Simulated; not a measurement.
Partial pair distribution functions of a relaxed model of amorphous In10Ga10Zn10O40, broadened by 0.06 Å; density 5.82 g/cm³. Method: PBE, scalar-relativistic without spin-orbit coupling (plane waves to 420 eV, PAW).

A CHGNet melt-quench gave the starting glass, which DFT then relaxed. O atoms were pushed apart under 1.9 Å during the dynamics, to hinder bonds among them. The hot cell started wider than the set density and was brought back towards it in steps. It is the lowest in DFT energy of 2 quenches. It is a model cell: composition and starting density were chosen by hand, and all elements were melted together. No dispersion term was used. A short ab initio anneal came between quench and relaxation. Its density started from a set value of 5.82 and ended at 5.82 g/cm³. The quench (nominally 84 K/ps over its main leg) was far faster than any real one, so the model tends to hold more defects than a real film. One small periodic cell is one sample of the glass; other quenches scatter about these values. The volume was held where the preparation left it, at a PBE pressure of 1.8 GPa. Stress components on the final sampling reach 3.5 GPa.

| r (Å) | g In-O | g Ga-O | g In-In | g Ga-Ga |
|---|---|---|---|---|
| 1.60 | 0.00 | 0.00 | 0.00 | 0.00 |
| 1.70 | 0.00 | 0.37 | 0.00 | 0.00 |
| 1.80 | 0.00 | 5.63 | 0.00 | 0.00 |
| 1.90 | 0.06 | 10.89 | 0.00 | 0.00 |
| 2.00 | 1.87 | 3.17 | 0.00 | 0.00 |
| 2.10 | 6.34 | 0.38 | 0.00 | 0.00 |
| 2.20 | 5.79 | 0.01 | 0.00 | 0.00 |
| 2.30 | 3.77 | 0.06 | 0.00 | 0.00 |
| 2.40 | 1.67 | 0.21 | 0.00 | 0.00 |
| 2.50 | 0.45 | 0.18 | 0.00 | 0.00 |
| 2.60 | 0.16 | 0.33 | 0.00 | 0.00 |
| 2.70 | 0.31 | 0.13 | 0.00 | 0.00 |
| 2.80 | 0.04 | 0.26 | 0.00 | 0.00 |
| 2.90 | 0.02 | 0.17 | 0.00 | 0.00 |
| 3.00 | 0.14 | 0.28 | 0.10 | 0.06 |
| 3.10 | 0.16 | 0.32 | 1.56 | 1.75 |
| 3.20 | 0.30 | 0.54 | 2.82 | 5.11 |
| 3.30 | 0.45 | 0.96 | 1.23 | 2.82 |
| 3.40 | 0.54 | 0.70 | 1.57 | 1.97 |
| 3.50 | 0.68 | 0.81 | 1.74 | 0.51 |
| 3.60 | 0.69 | 0.92 | 2.10 | 1.40 |
| 3.70 | 0.81 | 1.32 | 2.70 | 1.62 |
| 3.80 | 0.83 | 1.25 | 2.74 | 0.72 |
| 3.90 | 1.11 | 1.28 | 2.18 | 0.32 |
| 4.00 | 1.23 | 1.12 | 1.55 | 0.01 |
| 4.10 | 1.15 | 1.01 | 0.68 | 0.00 |
| 4.20 | 1.29 | 1.05 | 0.63 | 0.00 |
| 4.30 | 0.86 | 1.41 | 1.46 | 0.22 |
| 4.40 | 1.14 | 1.58 | 0.93 | 1.11 |
| 4.50 | 1.66 | 1.27 | 0.07 | 1.53 |
| 4.60 | 1.50 | 1.39 | 0.31 | 1.19 |
| 4.70 | 1.67 | 1.40 | 0.32 | 0.63 |
| 4.80 | 1.37 | 1.27 | 0.26 | 0.80 |

Within 2.82 Å each In has 5.60 O neighbours on average.
